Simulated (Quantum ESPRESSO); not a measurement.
## Several settings converged on ZrB2 (P6/mmm, 3 atoms in the cell)

```yaml
crystal:
  lattice:
    - [1.59292, -2.75903, 0.00000]
    - [1.59292, 2.75903, 0.00000]
    - [0.00000, 0.00000, 3.54765]
  atoms:
    - { symbol: Zr, position: [0.00000, 0.00000, 0.00000] }
    - { symbol: B, position: [0.33333, 0.66667, 0.50000] }
    - { symbol: B, position: [0.66667, 0.33333, 0.50000] }
```

Base method: PBE, PSlibrary ultrasoft (PBE) pseudopotentials (plane waves; Quantum ESPRESSO 7.5).

Base settings: ecutwfc = 55 Ry; ecutrho = 385 Ry; occupations = smearing; smearing = fermi-dirac; degauss = 0.0073499 Ry; potentials = {Zr: Zr.pbe-spn-rrkjus_psl.1.0.0.UPF, B: B.pbe-n-rrkjus_psl.1.0.0.UPF}; K_POINTS = automatic 7 7 6 0 0 0; conv_thr = 1e-10 Ry; mixing_beta = 0.3.

The count of work is k-points × plane waves × bands × iterations; it is no time. 

**Zone-centre phonons against the cutoff**

In this ladder: ph.x.tr2_ph = 1e-14; ph.x.fildyn = dyn.G; dynmat.x.fildyn = dyn.G; dynmat.x.asr = simple. Moved along: ecutrho.

The mesh stays at the base's, so the ladder's end is converged at best in this setting alone.

Frequencies are those of the unrelaxed cell, without the LO-TO term of polar crystals.

Only quantities that move along the ladder and can be compared are tabulated.

| ecutwfc | highest zone-centre frequency (cm⁻¹) | lowest optical frequency (cm⁻¹) |
|---|---|---|
| 28 Ry | 745.3 | 441.1 |
| 33 Ry | 749.5 | 445.1 |
| 38 Ry | 742.6 | 441.0 |
| 47 Ry | 743.9 | 441.7 |
| 55 Ry | 744.4 | 441.6 |
| 66 Ry | 744.0 | 442.0 |
| 82 Ry | 744.0 | 441.8 |

Coarsest ecutwfc that holds the lowest optical frequency within 1 cm⁻¹ of the last step, with all finer ones: 38 Ry; the step before is off by 3.2 cm⁻¹.

Coarsest ecutwfc that holds the highest zone-centre frequency within 5 cm⁻¹ of the last step, with all finer ones: 38 Ry; the step before is off by 5.5 cm⁻¹.

**Zone-centre phonons against the mesh**

In this ladder: ph.x.tr2_ph = 1e-14; ph.x.fildyn = dyn.G; dynmat.x.fildyn = dyn.G; dynmat.x.asr = simple.

Frequencies are those of the unrelaxed cell, without the LO-TO term of polar crystals.

Only quantities that move along the ladder and can be compared are tabulated.

```tsv
K_POINTS	highest zone-centre frequency (cm⁻¹)	lowest optical frequency (cm⁻¹)
automatic 3 3 3 0 0 0	605.3	435.6
automatic 4 4 3 0 0 0	760.3	433.5
automatic 5 5 4 0 0 0	783.0	433.9
automatic 6 6 5 0 0 0	731.8	443.3
automatic 11 11 9 0 0 0	754.6	444.1
automatic 14 14 11 0 0 0	750.7	443.5
```

Coarsest K_POINTS that holds the highest zone-centre frequency within 5 cm⁻¹: not settled: the last two steps still differ by 3.9 cm⁻¹, over half the tolerance, so the ladder does not show it.

Coarsest K_POINTS that holds the lowest optical frequency within 2 cm⁻¹ of the last step, with all finer ones: automatic 6 6 5 0 0 0; the step before is off by 9.6 cm⁻¹.

**The size of a vacancy's supercell**

On ZrB2 (P6/mmm, 6 atoms in the cell), and larger cells.

Steps: 2 x 1 x 1 supercell, one B atom taken out, nothing relaxed; 2 x 2 x 1 supercell, one B atom taken out, nothing relaxed; and so on, with the mesh thinned in proportion.

Only quantities that move along the ladder and can be compared are tabulated.

```tsv
atoms	energy of the cell with the vacancy less the whole one (holds the removed atom on the program's zero: only its change counts) (eV)	count of work / last
6	89.634	0.39
12	89.804	0.47
24	89.661	1.0
```

Smallest size that holds the energy of the cell with the vacancy less the whole one (holds the removed atom on the program's zero: only its change counts) within 0.1 eV: not settled: the last two steps still differ by 0.14 eV, over half the tolerance, so the ladder does not show it.

On the base run: the starting cell has typed, rounded lattice constants, without a prior relaxation at this level. Its lattice was rescaled by up to half a per cent.
